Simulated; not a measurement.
Structure of liquid or glassy (it is in mid-quench) Ti$_{16}$Si$_{32}$ (periodic cell): The frame is taken from the quench, at a set temperature of 1885 K (mean kinetic temperature of the ramp that ends there 2270 K), run with the CHGNet potential and a short-range wall. The volume is set by the preparation, not predicted. It is a model cell: composition and starting density were chosen by hand, and all elements were melted together. Levels lie close to the Fermi energy in this frame, and no moments were tried. The stretch lasted under a few ps.

```
CELL_PARAMETERS angstrom
      9.08108     0.00000     0.00000
      0.00000     9.08108     0.00000
      0.00000     0.00000     9.08108
ATOMIC_POSITIONS crystal
  Ti 0.11387 0.78836 0.62210
  Ti 0.12251 0.86468 0.99058
  Ti 0.82206 0.88030 0.59367
  Ti 0.89947 0.52775 0.28608
  Ti 0.57233 0.39093 0.09314
  Ti 0.39034 0.65569 0.01544
  Ti 0.35003 0.09820 0.00057
  Ti 0.85797 0.25316 0.26541
  Ti 0.91726 0.06405 0.00683
  Ti 0.06867 0.36378 0.08006
  Ti 0.45194 0.70819 0.40473
  Ti 0.07702 0.14618 0.55473
  Ti 0.58582 0.30838 0.79659
  Ti 0.99709 0.88340 0.31966
  Ti 0.37370 0.56135 0.71092
  Ti 0.90090 0.55668 0.79284
  Si 0.14578 0.39957 0.63344
  Si 0.13170 0.10343 0.20509
  Si 0.50353 0.89307 0.17862
  Si 0.57167 0.21068 0.32148
  Si 0.08761 0.35418 0.35889
  Si 0.02199 0.98680 0.77148
  Si 0.31223 0.20606 0.43652
  Si 0.30469 0.92786 0.49318
  Si 0.52898 0.84541 0.64173
  Si 0.55738 0.91118 0.93674
  Si 0.73425 0.79273 0.35183
  Si 0.32378 0.44522 0.29463
  Si 0.84853 0.78177 0.13440
  Si 0.60270 0.58320 0.88423
  Si 0.64509 0.62476 0.55345
  Si 0.33433 0.21208 0.69435
  Si 0.31374 0.36949 0.93534
  Si 0.13267 0.64355 0.13715
  Si 0.10568 0.23432 0.85857
  Si 0.67209 0.14237 0.06751
  Si 0.14591 0.58036 0.88598
  Si 0.15429 0.63261 0.39354
  Si 0.84319 0.81017 0.87597
  Si 0.93322 0.61258 0.53604
  Si 0.80530 0.38540 0.97892
  Si 0.62784 0.10457 0.55420
  Si 0.84901 0.34190 0.59237
  Si 0.81649 0.13033 0.71313
  Si 0.66422 0.44266 0.35274
  Si 0.63244 0.64781 0.15035
  Si 0.26143 0.84896 0.22456
  Si 0.33757 0.90708 0.79891
```

All values below come from PBE, scalar-relativistic without spin-orbit coupling (plane waves to 420 eV, PAW). Sampling: one k-point at (1/4, 1/4, 1/4); Fermi-Dirac width 0.1 eV; no spin polarisation. One k-point is coarse where levels lie close to the Fermi energy, as here: forces can move by some tenths of an eV/Å on a denser mesh.

Problem. What static pressure (without the ions' kinetic part) does the frame have on this sampling and cutoff?

Solution. 6.20 GPa

Problem. Give the DFT forces beside those of the CHGNet potential, and the mean absolute difference of the components.

Solution. 
```
atom     Fx     Fy     Fz  Fx CHGNet  Fy CHGNet  Fz CHGNet
----  -----  -----  -----  ---------  ---------  ---------
Ti1    1.09  -0.95   1.73       1.60      -0.94       1.84
Ti2    0.04  -0.32  -1.14       0.28      -0.78      -0.90
Ti3   -0.88  -0.13   0.34      -0.84      -0.44       0.38
Ti4    0.29   2.68  -2.87      -0.22       3.59      -2.04
Ti5   -2.83  -0.18   1.87      -3.57      -0.23       1.43
Ti6   -1.42   0.53   1.19      -1.79       1.21       1.57
Ti7    0.41   0.54   0.98       0.12       1.11       0.75
Ti8   -0.36  -2.12   0.40      -1.02      -2.64       0.44
Ti9    0.19   0.32   0.60      -0.16       0.63       0.67
Ti10   0.95   0.77  -0.08       0.74       1.14       0.17
Ti11  -1.72  -0.18  -2.34      -1.74      -1.04      -2.48
Ti12  -0.74  -0.74  -0.50      -1.65      -1.96      -0.81
Ti13   0.69  -0.51  -0.58       0.53      -0.68      -0.68
Ti14   0.63  -0.59   0.93       1.18       0.35       1.22
Ti15   0.17  -0.07  -0.58       0.33       0.26      -0.79
Ti16  -1.30   0.03  -0.43      -1.15      -0.33      -0.74
Si17  -0.04   1.40   0.63      -0.49       1.54       0.47
Si18  -0.38   0.16   0.16      -0.16       0.02      -0.03
Si19   0.91   0.41   1.53       0.99       0.11       1.33
Si20  -1.17  -1.06  -0.48      -0.86      -1.14      -0.08
Si21   0.88  -0.48   1.10       1.20      -0.77       1.14
Si22   0.50   0.27   0.04       0.04       0.55      -0.32
Si23   1.15  -0.17  -1.28       1.34      -0.24      -1.34
Si24  -0.41   0.88  -0.07      -0.31       1.46      -0.29
Si25   0.43   0.73  -0.09       0.71       0.62      -0.45
Si26   1.74  -0.02  -1.19       1.83      -0.27      -0.96
Si27  -1.16   0.58   0.90      -1.24       0.15       0.86
Si28   0.86   0.05  -0.86       1.34       0.71      -0.86
Si29   1.02   0.07  -2.32       1.56      -0.11      -2.61
Si30   1.93  -0.11  -1.82       2.50      -0.52      -1.56
Si31   1.37  -0.99   1.79       1.85      -1.26       1.83
Si32   0.84   0.05   1.23       0.65       0.03       1.33
Si33   1.65   1.06  -0.06       2.08       1.13       0.17
Si34  -1.79  -1.26   0.43      -1.69      -1.32       0.63
Si35  -0.76  -1.70  -1.95      -0.43      -1.74      -2.09
Si36  -1.32  -0.22  -0.25      -1.46      -0.41      -0.44
Si37   0.82   0.03  -0.73       1.23       0.32      -1.00
Si38   0.52   0.10   1.65       0.71       0.34       0.91
Si39  -0.86   0.12  -0.54      -0.52       0.62      -0.04
Si40  -0.79   0.17  -0.78      -1.14       0.09      -0.76
Si41   1.11  -0.88   0.82       1.05      -1.22       0.90
Si42  -1.07  -0.47   0.06      -1.12      -0.62      -0.17
Si43   0.25   1.62  -1.05       0.23       1.90      -1.38
Si44   0.23  -0.11   1.79       0.06      -0.11       2.18
Si45  -1.33   0.62   1.06      -1.30       0.71       1.03
Si46   0.46  -0.24   0.71      -0.05      -0.01       1.07
Si47   0.56   0.90   0.47       0.34       0.83       0.54
Si48  -1.37  -0.56  -0.45      -1.53      -0.67      -0.06
```
(forces in eV/Å)
Mean absolute difference 0.280 eV/Å against an r.m.s. DFT component of 1.02 eV/Å.
